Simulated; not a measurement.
Consider a 16-atom cell of (Al,Si)(P,Si) started in the zinc blende structure, site fractions Al 0.500, Si 0.500, P 0.500, Si 0.500, short-range order -0.33 among the nearest mixed sites (0 is random, a negative value favours unlike neighbours), space group Pmm2 at the end, an ordered arrangement that its symmetry holds. Its start:

```
CELL_PARAMETERS angstrom
     -0.06482     5.62368     5.46464
      5.39982     0.00000     5.39982
      5.46464     5.62368    -0.06482
ATOMIC_POSITIONS crystal
  Al 0.99522 0.00478 0.99522
  Si 0.00155 0.99845 0.50155
  Al 0.99522 0.50478 0.99522
  Si 0.00155 0.49845 0.50155
  Si 0.50155 0.99845 0.00155
  Al 0.49522 0.00478 0.49522
  Si 0.50155 0.49845 0.00155
  Al 0.49522 0.50478 0.49522
  Si 0.13453 0.11547 0.13453
  P  0.11870 0.13130 0.61870
  Si 0.13453 0.61547 0.13453
  P  0.11870 0.63130 0.61870
  P  0.61870 0.13130 0.11870
  Si 0.63453 0.11547 0.63453
  P  0.61870 0.63130 0.11870
  Si 0.63453 0.61547 0.63453
```

The mixing enthalpy is taken against the end members in the zinc blende type, relaxed in the same cell and mesh.

Methods: PBE (plane waves to 420 eV, PAW); HSE06 (plane waves to 420 eV, PAW). Geometries and values that name no level are of the first. No spin–orbit coupling; PBE gaps are too small against experiment. Its k-point mesh 4×4×4, Fermi–Dirac width 0.01 eV. HSE06 ran on meshes of its own (3×3×3); its edges and gaps are taken over the mesh and over extra points off it, mostly where PBE has its edges.

```csv
end member,weight,volume per atom (Å³),PBE gap (eV)
AlP,0.500,20.91,1.63
Si,0.500,20.46,0.61
```

Q: Predict the alloy's volume, bond lengths, mixing enthalpy and gap.

A: 
- volume per atom: 20.91 Å³
- Al–P bonds (within 1.22 times the sum of covalent radii): 2.406 Å on average, from 2.406 to 2.406 (8)
- Al–Si bonds (within 1.22 times the sum of covalent radii): 2.420 Å on average, from 2.420 to 2.420 (8)
- P–Si bonds (within 1.22 times the sum of covalent radii): 2.372 Å on average, from 2.372 to 2.372 (8)
- Si–Si bonds (within 1.22 times the sum of covalent radii): 2.347 Å on average, from 2.347 to 2.347 (8)
- mixing enthalpy per site of the first mixed sublattice: 404 meV
- departure of the mean lattice parameter from Vegard's line: +0.4 %
- PBE gap over the mesh and listed points off it: closed or nearly so
- HSE06 gap (3×3×3 mesh): 0.22 eV
